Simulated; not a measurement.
Step 2 of the relaxation of Al on the C site in 3C silicon carbide, charge 0: positions (Å) and forces (eV/Å). All values below come from PBE, PAW (plane waves to 420 eV). 2×2×2 shifted k-points, spin-polarised from a moment of 1 μB. The relaxation began from the geometry relaxed at the charge before, with small random moves. Other starts of this defect can end lower.

```
64
Lattice="8.7600 0.0000 0.0000 0.0000 0.0000 -8.7600 0.0000 8.7600 0.0000" Properties=species:S:1:pos:R:3:forces:R:3 pbc="T T T"
Si    -0.0007    -0.0112     0.0135    0.0426    0.1360   -0.2226
Si    -0.1766     2.0297    -2.3867   -0.0630   -0.4204    0.3423
Si     2.3639     2.0044     0.2027    0.0746    0.0015   -0.3366
Si     2.1760    -0.0015    -2.2115    0.5997   -0.2571    0.6296
Al     1.1033     3.2869    -1.0808    0.1756   -0.3585   -0.0987
C      1.1133     1.0207    -3.3347   -0.2960    0.6132   -0.4495
C      3.3487     1.0288    -1.0909   -0.3250    0.3243   -0.5387
C      3.3581     3.2694    -3.3350   -0.5172    0.3368   -0.1110
Si    -0.1960     4.5677     0.1716    0.0202    0.1989    0.5041
Si    -0.0113     6.5879    -2.1781    0.2217   -0.1745   -0.5027
Si     2.2073     6.5773    -0.0107   -0.2685    0.1085    0.3356
Si     2.3587     4.5756    -2.3685    0.1617   -0.2000   -0.2714
C      1.0915     7.6616    -1.1014    0.1187    0.1347    0.1499
C      1.0960     5.5277    -3.3564   -0.3126    0.3001    0.2103
C      3.3394     5.5340    -1.0969    0.2222   -0.0826    0.1659
C      3.2889     7.6652    -3.2953    0.0332    0.0489    0.0808
Si    -0.0020    -0.0295    -4.4070   -0.0677    0.0226    0.0649
Si    -0.0049     2.2009    -6.5589    0.2041   -0.5594   -0.0593
Si     2.2097     2.1830    -4.3937   -0.2472   -0.0341    0.1240
Si     2.1910    -0.0270    -6.5480    0.1282   -0.1736    0.1966
C      1.0912     3.2879    -5.4769    0.1996   -0.1821    0.1788
C      1.1018     1.0202    -7.5976   -0.5402    0.2420    0.1125
C      3.2906     1.0874    -5.4787    0.0810    0.0061    0.0188
C      3.3509     3.2780    -7.6033   -0.0930    0.3557    0.1815
Si     0.0046     4.3755    -4.3875   -0.1473    0.3036   -0.0744
Si    -0.0026     6.5957    -6.5455   -0.0925    0.0503    0.1236
Si     2.1945     6.5998    -4.4089    0.0025   -0.0384   -0.0485
Si     2.1845     4.3774    -6.5551    0.3612    0.1169   -0.2134
C      1.0941     7.6668    -5.4742    0.0657   -0.1017   -0.0608
C      1.0960     5.5292    -7.6058    0.2217   -0.0856   -0.2951
C      3.2964     5.4839    -5.4752   -0.1511   -0.1827    0.0066
C      3.2956     7.6679    -7.6555   -0.0901   -0.1722   -0.1466
Si     4.3968    -0.0188    -0.0038    0.2125   -0.2199    0.2660
Si     4.3865     2.2007    -2.2028    0.0404   -0.5583    0.4530
Si     6.5498     2.1876    -0.0043    0.2357   -0.1968    0.2516
Si     6.5476    -0.0158    -2.1869   -0.2423   -0.2262   -0.3057
C      5.4727     3.2840    -1.0909    0.1169    0.1689   -0.2915
C      5.4721     1.0933    -3.2894    0.0528    0.0412   -0.0115
C      7.5958     1.0271    -1.0936    0.4526    0.4838    0.2073
C      7.6146     3.2888    -3.3566   -0.2879    0.1739    0.0386
Si     4.3836     4.3691    -0.0009   -0.0192    0.3096    0.1835
Si     4.4093     6.5990    -2.1916   -0.0425    0.0838   -0.1100
Si     6.5433     6.6011     0.0034   -0.1558    0.1985    0.1730
Si     6.5579     4.3888    -2.2102    0.2414   -0.1031    0.3949
C      5.4736     7.6708    -1.0960    0.0545   -0.0869    0.0262
C      5.4797     5.4802    -3.2865   -0.1011    0.0799   -0.1395
C      7.6117     5.5491    -1.0876   -0.2257   -0.3916   -0.4795
C      7.6550     7.6684    -3.2886    0.0620   -0.0589    0.0298
Si     4.3833     0.0012    -4.3815   -0.0154   -0.0625   -0.0118
Si     4.4075     2.1865    -6.5466    0.0612   -0.0717    0.1032
Si     6.5435     2.1851    -4.4091   -0.0295   -0.0190    0.0059
Si     6.5724     0.0011    -6.5688   -0.0500   -0.0524    0.0252
C      5.4757     3.2848    -5.4739    0.0050   -0.0359   -0.0215
C      5.4701     1.0822    -7.6554    0.1584    0.1667   -0.1149
C      7.6623     1.0903    -5.4719    0.0281    0.0726   -0.0841
C      7.6173     3.2786    -7.5979   -0.2374   -0.0158   -0.4508
Si     4.4065     4.3814    -4.4005    0.0506    0.1424   -0.1228
Si     4.3830     6.5681    -6.5695    0.0079    0.1315    0.0018
Si     6.5724     6.5721    -4.3835   -0.0561    0.0569    0.0878
Si     6.5439     4.3859    -6.5402   -0.0782    0.1084   -0.0124
C      5.4779     7.6633    -5.4735   -0.0021    0.0424   -0.0298
C      5.4758     5.4873    -7.6607   -0.0445   -0.2773   -0.1086
C      7.6549     5.4825    -5.4733    0.2098   -0.0976    0.0232
C      7.6655     7.6684    -7.6584   -0.1249   -0.0639    0.0274
```

The cell's energy here lies 0.15 eV above the relaxed end, reached after 7 steps.
